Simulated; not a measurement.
An input for (MgO)6/(TiN)6 rock salt (001) superlattice on MgO +3.0%:

Input:
```yaml
crystal:
  lattice:
    - [3.097993723, 0.0, 0.0]
    - [0.0, 3.097993723, 0.0]
    - [0.0, 0.0, 25.226501716]
  atoms:
    - { symbol: Mg, position: [0.0, 0.0, 0.001435499] }
    - { symbol: O, position: [0.5, 0.5, 0.001554832] }
    - { symbol: Mg, position: [0.5, 0.5, 0.084266359] }
    - { symbol: O, position: [0.0, 0.0, 0.084231897] }
    - { symbol: Mg, position: [0.0, 0.0, 0.166966897] }
    - { symbol: O, position: [0.5, 0.5, 0.166982021] }
    - { symbol: Mg, position: [0.5, 0.5, 0.24969977] }
    - { symbol: O, position: [0.0, 0.0, 0.249684646] }
    - { symbol: Mg, position: [0.0, 0.0, 0.332400308] }
    - { symbol: O, position: [0.5, 0.5, 0.33243477] }
    - { symbol: Mg, position: [0.5, 0.5, 0.415231168] }
    - { symbol: O, position: [0.0, 0.0, 0.415111835] }
    - { symbol: Ti, position: [0.0, 0.0, 0.503736977] }
    - { symbol: N, position: [0.5, 0.5, 0.499784276] }
    - { symbol: Ti, position: [0.5, 0.5, 0.583985543] }
    - { symbol: N, position: [0.0, 0.0, 0.583549913] }
    - { symbol: Ti, position: [0.0, 0.0, 0.665966924] }
    - { symbol: N, position: [0.5, 0.5, 0.667410852] }
    - { symbol: Ti, position: [0.5, 0.5, 0.750699743] }
    - { symbol: N, position: [0.0, 0.0, 0.749255815] }
    - { symbol: Ti, position: [0.0, 0.0, 0.832681124] }
    - { symbol: N, position: [0.5, 0.5, 0.833116753] }
    - { symbol: Ti, position: [0.5, 0.5, 0.91292969] }
    - { symbol: N, position: [0.0, 0.0, 0.916882391] }
basis:
  ecutwfc: 420
  ecutrho_ratio: 4
  xc_grid: 2
kpoints:
  mp_grid: { grid: [12, 12, 2] }
hamiltonian:
  xc: pbe
  dispersion: none
  pseudopotentials: { kind: paw }
scf:
  n_extra_bands: 30
  occupations: { method: fermi_dirac, width: 0.05 }
output:
  forces: true
  stress: true
relax:
  f_tol: 0.02
  max_steps: 60
  cell: { fix: [a, b, angles], stress_tol: 0.08 }
```

Computed with PBE (plane waves to 420 eV, PAW). Spin–orbit coupling is left out; the runs are not spin-polarised. Its k-point mesh 12×12×2, Fermi–Dirac width 0.05 eV.

What does the end of the output print (band table and long remarks left out, numbers rounded to eight decimals)?


```
SCF converged after 8 iterations
Free energy (F): -32286.367773 eV
Harris-Foulkes:  -32286.367773 eV  (|F-HF|=2.04e-10)
Internal energy: -32286.332822 eV  (E = F + TS)
E sigma→0 (E₀):  -32286.350298 eV
Entropy (-TS):   -0.034951 eV (-1.456 meV/atom)
Fermi energy:    13.298591 eV
--- Per-component energies (eV) ---
  E_band       = -2518.727797
  E_kinetic    = 3942.686822
  E_local      = -15294.200355  (includes V_loc(G=0)·N_el)
  E_nonlocal   = 1163.542950
  E_hartree    = 5590.797466
  E_xc         = -1581.148932
  E_vxc        = -2005.460732  (∫ρ·V_xc dr)
  E_paw        = -9742.940032  (= ΣΔE_a)
  E_vpaw       = -1506.907661  (= ΣTr[D̂ρ^β])
  E_aug_tail   = 0.015966  (compensation charges beyond the density's cutoff)
  E_ewald      = -16365.086706
  E_smearing   = -0.034951  (= −TS)
  E_closure    = 0.000000  (closes the sum)
  Σ components = -32286.367773   (vs F -32286.367773, Δ=0.00e0)
--- Forces (eV/Å), atoms counted from 1 ---
  atom   1  Mg     0.00000000     0.00000000    -0.00068012
  atom   2  O      0.00000000     0.00000000    -0.00100711
  atom   3  Mg     0.00000000     0.00000000     0.00076301
  atom   4  O     0.00000000     0.00000000     0.00012102
  atom   5  Mg     0.00000000     0.00000000     0.00067771
  atom   6  O     0.00000000     0.00000000    -0.00143809
  atom   7  Mg     0.00000000     0.00000000    -0.00067771
  atom   8  O      0.00000000     0.00000000     0.00143809
  atom   9  Mg     0.00000000     0.00000000    -0.00076301
  atom  10  O      0.00000000     0.00000000    -0.00012102
  atom  11  Mg     0.00000000     0.00000000     0.00068012
  atom  12  O     0.00000000     0.00000000     0.00100711
  atom  13  Ti    0.00000000     0.00000000    -0.00061205
  atom  14  N      0.00000000     0.00000000     0.00113824
  atom  15  Ti    0.00000000     0.00000000     0.00011149
  atom  16  N     0.00000000     0.00000000    -0.00022562
  atom  17  Ti     0.00000000     0.00000000    -0.00010304
  atom  18  N     0.00000000     0.00000000    -0.00031481
  atom  19  Ti     0.00000000     0.00000000     0.00010304
  atom  20  N      0.00000000     0.00000000     0.00031481
  atom  21  Ti     0.00000000     0.00000000    -0.00011149
  atom  22  N      0.00000000     0.00000000     0.00022562
  atom  23  Ti     0.00000000     0.00000000     0.00061205
  atom  24  N     0.00000000     0.00000000    -0.00113824
  max |Σ_I F_I| component: 6.51e-19 eV/Å
--- Stress (GPa, compression-positive) ---
      -12.834660       0.000000       0.000000
        0.000000     -12.834660       0.000000
        0.000000       0.000000       0.002002
  P = ⅓ Tr σ = -8.5558 GPa (-85.558 kbar)
--- Relaxed structure (3 steps of the walk, 3 accepted, 1 SCFs on fresh bases) ---
  F+E_penalty+E_count = -32286.36777350 eV   max|allowed force component| = 1.438e-3 eV/Å   (the final SCF, on the basis selected at the relaxed cell)
  cell:  # Å, volume = 242.2087 Å³
    - [3.09799372, 0.0, 0.0]
    - [0.0, 3.09799372, 0.0]
    - [0.0, 0.0, 25.23647708]
  atoms:
    - { symbol: Mg, position: [0.0, 0.0, 0.00138035] }
    - { symbol: O, position: [0.5, 0.5, 0.00152988] }
    - { symbol: Mg, position: [0.5, 0.5, 0.08426103] }
    - { symbol: O, position: [0.0, 0.0, 0.08424543] }
    - { symbol: Mg, position: [0.0, 0.0, 0.16697308] }
    - { symbol: O, position: [0.5, 0.5, 0.16697840] }
    - { symbol: Mg, position: [0.5, 0.5, 0.24969359] }
    - { symbol: O, position: [0.0, 0.0, 0.24968827] }
    - { symbol: Mg, position: [0.0, 0.0, 0.33240563] }
    - { symbol: O, position: [0.5, 0.5, 0.33242123] }
    - { symbol: Mg, position: [0.5, 0.5, 0.41528632] }
    - { symbol: O, position: [0.0, 0.0, 0.41513679] }
    - { symbol: Ti, position: [0.0, 0.0, 0.50376962] }
    - { symbol: N, position: [0.5, 0.5, 0.49980489] }
    - { symbol: Ti, position: [0.5, 0.5, 0.58400335] }
    - { symbol: N, position: [0.0, 0.0, 0.58358293] }
    - { symbol: Ti, position: [0.0, 0.0, 0.66597979] }
    - { symbol: N, position: [0.5, 0.5, 0.66743965] }
    - { symbol: Ti, position: [0.5, 0.5, 0.75068688] }
    - { symbol: N, position: [0.0, 0.0, 0.74922701] }
    - { symbol: Ti, position: [0.0, 0.0, 0.83266332] }
    - { symbol: N, position: [0.5, 0.5, 0.83308373] }
    - { symbol: Ti, position: [0.5, 0.5, 0.91289704] }
    - { symbol: N, position: [0.0, 0.0, 0.91686178] }
```

Cost: very roughly 7 core-minutes.
